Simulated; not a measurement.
What tensor shear ε_yz = +3.88 % does to MgS

Start from MgS in the rock salt structure (space group Fm-3m, No. 225; a = 5.2297 Å). Axes: x, y, z lie along the cube axes.

One thing is altered: a pure shear with ε_yz = ε_zy = 0.0388; the atoms relax in the strained cell.

Calculations: PBE (PAW; 420 eV plane waves; no SOC). Settings: 11×11×11 k-points, 0.05 eV Fermi–Dirac smearing.

```tsv
quantity	base	changed	shift
shortest interatomic distance	2.615 Å	2.615 Å	0.000 Å
energy relative to the base (free energy F)	0 meV/atom	+18 meV/atom	+18 meV/atom
pressure (mean of the normal stresses, compression positive)	0.0 kbar	1.2 kbar	+1.2 kbar
band gap	2.76 eV	2.19 eV	-0.57 eV
gap character	–	indirect, Γ → X	–
smallest direct gap	3.60 eV	3.14 eV	-0.46 eV
valence-band top at Γ (three highest levels, from the VBM)	0.00, 0.00, 0.00 eV	0.00, -0.39, -0.70 eV	–
valley order (the lowest conduction-band minima on the path, energy above the VBM, named in the base's zone)	X along ⟨100⟩ 2.76 eV; Γ 3.60 eV	X along [100] 2.19 eV; X along [010] 2.40 eV; Γ 3.14 eV	–
stress (xx, yy, zz, yz, xz, xy; compression positive)	–	(-0.22, 0.29, 0.29, -4.24, 0.00, 0.00) GPa	–
```

Final structure:

```
CELL_PARAMETERS angstrom
      0.00000     2.71630     2.71630
      2.61485     0.10146     2.61485
      2.61485     2.61485     0.10146
ATOMIC_POSITIONS crystal
  S  0.00000 0.00000 0.00000
  Mg 0.50000 0.50000 0.50000
```

Cost of the whole job for the changed cell (relaxation, final SCF and bands): very roughly 19 core-seconds.

Stability against distortions was not tested. k-point labels follow each cell's own Brillouin zone.
